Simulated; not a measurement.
```xyz
30
Lattice="4.0246 0.0000 0.0000 0.0000 4.0246 0.0000 0.0000 0.0000 24.9366" Properties=species:S:1:pos:R:3 pbc="T T T"
Sr     0.0000     0.0000     0.0232
O      2.0123     2.0123    -0.0017
Ti     2.0123     2.0123     1.9365
O      2.0123     0.0000     1.9365
O      0.0000     2.0123     1.9365
Sr     0.0000     0.0000     3.8499
O      2.0123     2.0123     3.8748
Hf     2.0123     2.0123     5.9938
O      2.0123     0.0000     5.9903
O      0.0000     2.0123     5.9903
Sr     0.0000     0.0000     8.0802
O      2.0123     2.0123     8.0900
Hf     2.0123     2.0123    10.1969
O      2.0123     0.0000    10.1958
O      0.0000     2.0123    10.1958
Sr     0.0000     0.0000    12.2982
O      2.0123     2.0123    12.3000
Hf     2.0123     2.0123    14.4048
O      2.0123     0.0000    14.4048
O      0.0000     2.0123    14.4048
Sr     0.0000     0.0000    16.5115
O      2.0123     2.0123    16.5097
Hf     2.0123     2.0123    18.6128
O      2.0123     0.0000    18.6138
O      0.0000     2.0123    18.6138
Sr     0.0000     0.0000    20.7295
O      2.0123     2.0123    20.7197
Hf     2.0123     2.0123    22.8159
O      2.0123     0.0000    22.8194
O      0.0000     2.0123    22.8194
```

The numbers are results of PBE (plane waves to 420 eV, PAW), not measurements. No spin–orbit coupling; the runs are not spin-polarised; PBE gaps are too small against experiment. Its k-point mesh 6×6×1, Fermi–Dirac width 0.01 eV.

Task: This cell holds two materials in layers. Name them, and give its gap.

Result: A (001) superlattice of 1 unit cells of SrTiO3 and 5 of SrHfO3 (both in the cubic perovskite type), in-plane lattice that of KTaO3; the cell holds Sr6O18Ti1Hf5 (SrHfO3 held in this type, which need not be the stable form; untilted and non-polar, as the cell's symmetry holds it, where a distortion can lie lower).
```
Property                                                                                  Result
-------------------------------------------------------------------------  ---------------------
strain of bulk SrTiO3 held on this lattice, in plane and along the normal  +2.24 %, then -1.30 %
strain of bulk SrHfO3 held on this lattice, in plane and along the normal  -3.03 %, then +1.45 %
PBE gap of the superlattice over the mesh and listed points off it                       1.89 eV
```
